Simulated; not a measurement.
## Effect of Te → Sb on TiTe2

The reference is TiTe2 in the CdI2 type structure (space group P-3m1, No. 164; a = 3.6975 Å, c = 6.3848 Å; layered, stacked along the Cartesian z axis).

Perturbation: full substitution Te → Sb; the structure is relaxed again.

Computed with Kohn–Sham DFT with the PBE-D3(BJ) functional, run with PAW and 420 eV plane waves, spin-orbit coupling left out, earlier PAW set. Settings: 16×16×7 k-points, 0.05 eV Fermi–Dirac smearing, for the changed cell.

| quantity | base | changed | shift |
|---|---|---|---|
| density | 6.66 g/cm³ | 7.38 g/cm³ | +0.72 g/cm³ |
| lattice parameter a | 369.7 pm | 337.7 pm | -32.0 pm |
| c/a ratio | 1.727 | 1.966 | +0.239 |
| space group | P-3m1 (No. 164) | P-3m1 (No. 164) | – |
| shortest interatomic distance | 274.8 pm | 279.7 pm | +4.9 pm |
| band gap | zero | zero | – |

Final structure:

```yaml
crystal:
  lattice:
    - [3.37746, 0.00000, 0.00000]
    - [-1.68873, 2.92496, 0.00000]
    - [0.00000, 0.00000, 6.64035]
  atoms:
    - { symbol: Ti, position: [0.00000, 0.00000, 0.00000] }
    - { symbol: Sb, position: [0.33333, 0.66667, 0.30191] }
    - { symbol: Sb, position: [0.66667, 0.33333, 0.69809] }
```

Cost of the whole job for the changed cell (relaxation, final SCF and bands): very roughly 70 core-seconds.

Stability against distortions was not tested. As relaxed here, TiSb2 is a hypothetical phase, not in the database extracts checked. All final runs are without spin polarisation. TiSb2 has a high density of states at the Fermi level and may be magnetic at this level.
